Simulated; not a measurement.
The structure below was relaxed with r2SCAN+rVV10 (PAW, spin-orbit coupling left out), earlier PAW set.

```
BiS2
1.0
    3.87514     0.00000     0.00000
   -1.93757     3.35597     0.00000
    0.00000     0.00000    11.17241
Bi S
2 4
Direct
  0.33333   0.66667   0.25000
  0.66667   0.33333   0.75000
  0.33333   0.66667   0.59934
  0.66667   0.33333   0.09934
  0.66667   0.33333   0.40066
  0.33333   0.66667   0.90066
```

**Question.** Find the space group and the Wyckoff positions.

**Answer.** Space group P6₃/mmc (No. 194); a = 3.8751 Å, b = 3.8751 Å, c = 11.1724 Å, α = 90.00°, β = 90.00°, γ = 120.00°

```csv
atom,site,symmetry,x,y,z
Bi,2c,-6m2,0.3333,0.6667,0.2500
S,4f,3m.,0.6667,0.3333,0.0993
```

No phonon test of stability was made. All final runs are without spin polarisation. The cell was made from MoS2 by this change: Mo → Bi; the result is a hypothetical phase, not in the database extracts checked. BiS2 changed shape or symmetry markedly on relaxing and may have left the parent's structure type.
